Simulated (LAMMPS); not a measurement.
Surface tension of liquid Ni over temperature.

Model: classical MD, pair style eam/alloy, file CuNi.eam.alloy (LAMMPS).

| T (K) | surface tension | excess energy |
|---|---|---|
| 1730 | 2.74 ± 0.04 N/m | 3.1 J/m² |
| 1990 | 2.71 ± 0.03 N/m | 3.1 J/m² |
| 2330 | 2.57 ± 0.02 N/m | 3.1 J/m² |

Uncertainties are statistical and leave out the potential's own error.
